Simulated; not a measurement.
# ZrC, response to strain

Take ZrC in the rock salt structure (space group Fm-3m, No. 225; a = 4.669 Å; relaxed with 0.1 eV smearing) as the base. Axes: x, y, z lie along the cube axes.

Strains are applied to the cell and any free atomic positions relax; under biaxial strain the out-of-plane vector relaxes too.

The values are results of plane-wave PAW DFT at the PBEsol level (unnamed code 420 eV), no SOC, not measurements.

Candidates:
(a) biaxial strain +0.83 %, plane normal [111], relaxed out of plane
(b) biaxial strain +2.08 %, plane normal [111], relaxed out of plane
(c) biaxial strain −1.67 %, plane normal [111], relaxed out of plane
(d) biaxial strain −2.08 %, plane normal [111], relaxed out of plane

Notes on the quantities. in-plane stress: mean in-plane stress (compression positive).

Question: Order them by in-plane stress, highest first.

Answer: (d) biaxial strain −2.08 %, plane normal [111], relaxed out of plane (+11.1 GPa), (c) biaxial strain −1.67 %, plane normal [111], relaxed out of plane (+8.8 GPa), (a) biaxial strain +0.83 %, plane normal [111], relaxed out of plane (-4.0 GPa), (b) biaxial strain +2.08 %, plane normal [111], relaxed out of plane (-9.6 GPa)

Whether these cells are dynamically stable was not tested. The final runs are not spin-polarised.
